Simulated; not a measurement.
**(Al,Ge)(As,Ge) alloys, zinc blende start, 32-atom cells**

Cells and atoms relaxed. Order is among the sites of the first mixed sublattice (Al, Ge) alone, not between bonded atoms (0 random, negative unlike neighbours favoured); cells of high symmetry are ordered arrangements. Sheared cells and those that changed their type are left out. Enthalpies are against end members in the zinc blende type.

Calculation: PBE (plane waves to 420 eV, PAW). Gaps are read on a 3×3×3 k-mesh, so those near zero may be closed between its points. Spin–orbit coupling is left out; PBE gaps are too small against experiment.

```json
[
 {"site fractions": "(1) Al 0.250, Ge 0.750, As 0.250, Ge 0.750", "space group": "P1", "order in the first shell": "-0.06", "volume (Å³/atom)": "24.14", "mixing enthalpy (meV a site of the first mixed sublattice)": "201", "PBE gap (eV)": "0.00"},
 {"site fractions": "(2) Al 0.500, Ge 0.500, As 0.500, Ge 0.500", "space group": "P1", "order in the first shell": "-0.08", "volume (Å³/atom)": "24.20", "mixing enthalpy (meV a site of the first mixed sublattice)": "324", "PBE gap (eV)": "0.00"},
 {"site fractions": "(3) Al 0.500, Ge 0.500, As 0.500, Ge 0.500", "space group": "P1", "order in the first shell": "0.00", "volume (Å³/atom)": "24.21", "mixing enthalpy (meV a site of the first mixed sublattice)": "323", "PBE gap (eV)": "0.01"},
 {"site fractions": "(4) Al 0.500, Ge 0.500, As 0.500, Ge 0.500", "space group": "Pmm2", "order in the first shell": "-0.33", "volume (Å³/atom)": "24.14", "mixing enthalpy (meV a site of the first mixed sublattice)": "298", "PBE gap (eV)": "0.00"},
 {"site fractions": "(5) Al 0.500, Ge 0.500, As 0.500, Ge 0.500", "space group": "P1", "order in the first shell": "-0.04", "volume (Å³/atom)": "24.13", "mixing enthalpy (meV a site of the first mixed sublattice)": "280", "PBE gap (eV)": "0.00"},
 {"site fractions": "(6) Al 0.750, Ge 0.250, As 0.750, Ge 0.250", "space group": "P1", "order in the first shell": "-0.06", "volume (Å³/atom)": "23.91", "mixing enthalpy (meV a site of the first mixed sublattice)": "242", "PBE gap (eV)": "0.13"},
 {"site fractions": "(7) Al 0.875, Ge 0.125, As 0.875, Ge 0.125", "space group": "P1", "order in the first shell": "-0.05", "volume (Å³/atom)": "23.75", "mixing enthalpy (meV a site of the first mixed sublattice)": "177", "PBE gap (eV)": "(withheld)"}
]
```

Task: Complete the blanks.

Result: 
- (7) Al 0.875, Ge 0.125, As 0.875, Ge 0.125, PBE gap (eV): 0.45
